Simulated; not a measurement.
**Al on the Ti site (Al_Ti) in hcp Ti**

All values below come from PBE, PAW (plane waves to 420 eV). Cell and caveats: 48-site cell; 4×4×4 shifted k-points; start: the Ti site; no Hubbard U; finite-size errors of tenths of an eV; the relaxation kept the symmetry of the starting site; flagged in the runs: a host that isn't quite at rest in this cell.

Neighbours after relaxation, in Å: of the Al atom: Ti 2.86, Ti 2.86, Ti 2.86, Ti 2.86, Ti 2.86, Ti 2.86, Ti 2.91, Ti 2.91 (the shell may go on).

Formation energies E_f are those of the neutral cell. Chemical conditions: impurity bounded by its compound with the host (Δμ(Ti) = 0.00 eV, Δμ(Al) = -1.12 eV, bounded by Ti3Al (P6_3/mmc); only phases computed here count, gases as isolated molecules at 0 K). Reference phases: Al: fcc Al, Ti: hcp Ti.

```json
[
 {"charge": "0", "moment (μB)": "not spin-polarised", "largest move off a lattice site (Å)": "0.04", "E_f, impurity bounded by its compound with the host (eV)": "0.22"}
]
```

Flagged in the runs: a host that isn't quite at rest in this cell.

All states together cost around 19 core-minutes (rough).
